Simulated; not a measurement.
Structure of amorphous In9Ga9Zn9O39W (periodic cell):

```
CELL_PARAMETERS angstrom
      9.22562     0.20399    -0.07258
      0.20399     9.91245     0.09584
     -0.07258     0.09584     9.30880
ATOMIC_POSITIONS crystal
  In 0.30302 0.06158 0.47471
  In 0.59636 0.02974 0.67281
  In 0.28283 0.75947 0.65052
  In 0.83928 0.74318 0.20034
  In 0.60099 0.24904 0.38888
  In 0.15773 0.34904 0.45067
  In 0.41456 0.76498 0.00669
  In 0.98001 0.39080 0.06148
  In 0.84717 0.91435 0.87341
  Ga 0.15427 0.77047 0.30191
  Ga 0.52920 0.63576 0.35478
  Ga 0.58502 0.96413 0.25423
  Ga 0.19071 0.05610 0.79214
  Ga 0.30126 0.51402 0.17968
  Ga 0.42282 0.46589 0.55214
  Ga 0.29218 0.45731 0.83473
  Ga 0.64694 0.68383 0.71583
  Ga 0.68622 0.37314 0.74519
  Zn 0.40364 0.21730 0.05187
  Zn 0.92714 0.82566 0.54661
  Zn 0.10607 0.70414 0.92161
  Zn 0.83408 0.45102 0.37819
  Zn 0.99571 0.53201 0.68605
  Zn 0.72286 0.17735 0.02596
  Zn 0.65196 0.52629 0.03074
  Zn 0.21643 0.00048 0.08227
  Zn 0.93308 0.17015 0.61255
  O  0.95501 0.38760 0.53793
  O  0.93598 0.18119 0.09007
  O  0.23053 0.47547 0.63381
  O  0.77398 0.53598 0.69974
  O  0.33686 0.56868 0.37865
  O  0.36333 0.40787 0.02020
  O  0.37460 0.97393 0.68554
  O  0.91181 0.75029 0.99222
  O  0.98243 0.04809 0.78108
  O  0.70945 0.21793 0.62598
  O  0.61775 0.46395 0.42539
  O  0.06552 0.93159 0.20416
  O  0.74145 0.36269 0.94193
  O  0.49768 0.59758 0.15438
  O  0.25242 0.85575 0.44561
  O  0.23974 0.15835 0.95329
  O  0.48535 0.40040 0.73727
  O  0.38398 0.28714 0.45406
  O  0.41685 0.92574 0.15234
  O  0.31494 0.64617 0.84539
  O  0.21678 0.88716 0.90706
  O  0.78495 0.97345 0.19608
  O  0.98019 0.71070 0.37751
  O  0.05392 0.72896 0.68851
  O  0.91646 0.01104 0.46084
  O  0.12883 0.15098 0.32509
  O  0.82556 0.52194 0.17861
  O  0.56467 0.17147 0.17402
  O  0.21219 0.68769 0.13189
  O  0.53947 0.04097 0.43812
  O  0.61387 0.70219 0.91082
  O  0.64728 0.77965 0.32131
  O  0.08011 0.48112 0.88738
  O  0.49231 0.66581 0.58267
  O  0.82474 0.23362 0.33344
  O  0.66008 0.04030 0.89157
  O  0.15981 0.16654 0.61628
  O  0.13554 0.41727 0.23140
  O  0.74120 0.84821 0.66959
  W  0.94696 0.08480 0.27661
```

Methods: PBE, scalar-relativistic without spin-orbit coupling; r2SCAN, scalar-relativistic without spin-orbit coupling; HSE06, scalar-relativistic without spin-orbit coupling. Neutral PBE cell: relaxed on the zone centre alone, then pressure and energy on a 2×2×2 Γ-centred mesh; Fermi-Dirac width 0.02 eV; no spin polarisation. Exact exchange is cut at the faces of this 9 Å cell, which leaves hybrid gaps a finite-size error.

A CHGNet melt-quench gave the starting glass, which DFT then relaxed. O atoms were pushed apart during the dynamics, to hinder bonds among them. The hot cell started wider than the set density and was brought back towards it in steps. It is the lowest in DFT energy of 2 quenches. It is a model cell: composition and starting density were chosen by hand, and all elements were melted together. No dispersion term was used. Cooling ran many orders faster than in experiment, which tends to leave more defects and strain. A cell of this size samples the disorder only roughly. The volume was held where the preparation left it and the shape relaxed.

Task: Give the pressure and the spacing of the highest filled and lowest empty levels.

Result: 
```json
{
  "Pressure on a 2×2×2 Γ-centred mesh": "0.72 GPa",
  "Largest force and stress component on that mesh (the relaxation ran on the zone centre alone)": "0.07 eV/Å and 0.8 GPa",
  "Level gap on a 2×2×2 Γ-centred mesh (PBE)": "0.91 eV",
  "Level gap at the zone centre (PBE)": "0.95 eV",
  "Level gap at the zone centre (r2SCAN)": "1.39 eV",
  "Level gap at the zone centre (HSE06)": "2.50 eV",
  "Distance between the nearest levels spread over more than a fifth of the atoms or a third of the atoms of their main element (six at least) (PBE, zone centre)": "1.22 eV"
}
```

Task: At PBE and the zone centre, how localised are the states just below and above the Fermi level (participation number: the atoms over which a state spreads)?

Result: The highest filled state is spread over 7.9 atoms' worth, largest on O48, with weights by element (charge in smoothed Voronoi cells) O 0.83, Zn 0.15, Ga 0.02. The lowest empty state is spread over 59.8 atoms' worth, largest on In2, with weights by element (charge in smoothed Voronoi cells) O 0.52, In 0.22, Zn 0.13.

At PBE the levels at the filled edge of the gap are localised (band-tail or defect states), and the nearest spread-out levels lie 1.2 eV apart at the zone centre.

Cut-offs for bonds: In-In 3.12 Å, In-Ga 2.90 Å, In-Zn 2.90 Å, In-O 2.60 Å, In-W 3.08 Å, Ga-Ga 2.68 Å, Ga-Zn 2.68 Å, Ga-O 2.36 Å, Ga-W 2.86 Å, Zn-Zn 2.68 Å, Zn-O 2.42 Å, Zn-W 2.86 Å, O-O 1.58 Å, O-W 2.51 Å, W-W 3.04 Å. Two cations that share two anions don't count as bonded, nor two that share one unless they lie closer than In-In 3.04 Å, In-Ga 2.82 Å, In-Zn 2.82 Å, In-W 3.00 Å, Ga-Ga 2.61 Å, Ga-Zn 2.61 Å, Ga-W 2.78 Å, Zn-Zn 2.61 Å, Zn-W 2.78 Å, W-W 2.95 Å.

Added carriers, by the program with PBE, scalar-relativistic without spin-orbit coupling on the zone centre alone. Charged cells keep the cell fixed and stand in a uniform background, with no image correction, at a width of 0.01 eV; where the count is odd the moment is locked at 1 μB, unless the neutral cell bore moments. Each starts from the undistorted neutral geometry alone. PBE's self-interaction favours spread-out carriers, so it can miss traps that a hybrid finds.

Task: What happens at PBE when the cell takes an extra electron and the atoms relax?

Result: Relaxation lowers the charged cell by 0.01 eV. The largest moves are O63 0.02 Å, O29 0.02 Å, O53 0.02 Å, O34 0.02 Å. The level that holds the added charge spreads over 59.6 atoms' worth, most on In2 (weight 0.04): a carrier spread over the cell. No bond crosses its cut-off with a change of over 0.15 Å (metal-metal contacts aside). Made neutral again at that geometry, the cell lies +0.01 eV from the neutral start.

Task: What happens at PBE when the cell takes a hole and the atoms relax?

Result: Relaxation lowers the charged cell by 0.15 eV. The largest moves are O43 0.18 Å, O33 0.13 Å, In3 0.10 Å, O41 0.10 Å. The level that was emptied spreads over 7.3 atoms' worth, most on O48 (weight 0.27): a partly localised carrier. No bond crosses its cut-off with a change of over 0.15 Å (metal-metal contacts aside). Made neutral again at that geometry, the cell lies +0.29 eV from the neutral start (a closed shell was imposed there, with levels 0.32 eV apart, so this is an upper bound).
